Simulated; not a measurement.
Band-edge transport in semiconductors and insulators: CaC2 (I4/mmm) under several functionals (unnamed code without spin-orbit coupling). The PBE cell:

CaC₂ has the tetragonal space group I4/mmm (No. 139), Pearson symbol tI6. Conventional cell: a = b = 3.8902 Å, c = 6.3915 Å, α = β = γ = 90.00°. Ca on 2a sees 2 C at 2.566 Å and 8 C at 2.822 Å. C on 4e is coordinated by 1 C at 1.260 Å and 1 Ca at 2.566 Å and 4 Ca at 2.822 Å. (Neighbours: up to the widest gap in distance over summed covalent radii, below 1.35, at either atom; cation-cation and far metal-metal contacts left out.)
(The calculation used a cell of 3 atoms; values per cell refer to that cell.)

```csv
Functional,cell relaxed with,volume (Å³/atom),band gap,electron conductivity mass,hole conductivity mass,"Seebeck coefficient, n-type 1e19 cm⁻³"
PBE,PBE,16.12,1.37 eV,0.47 mₑ,2.8 mₑ,-283 μV/K
PBEsol,PBEsol,15.42,1.05 eV,0.44 mₑ,2.6 mₑ,-276 μV/K
```

For the band gap, PBE gives 1.37 eV and PBEsol 1.05 eV: PBE lies 30 % above.

Masses are for dilute carriers at 300 K, harmonic means over directions unless an axis is named. Seebeck coefficients are for the stated density at 300 K, with one relaxation time for all states and whether or not that doping can be reached. Spin-orbit coupling is left out.

Computed structure with no diffraction record at hand here (it may be known, metastable or hypothetical): CaC2 (I4/mmm).
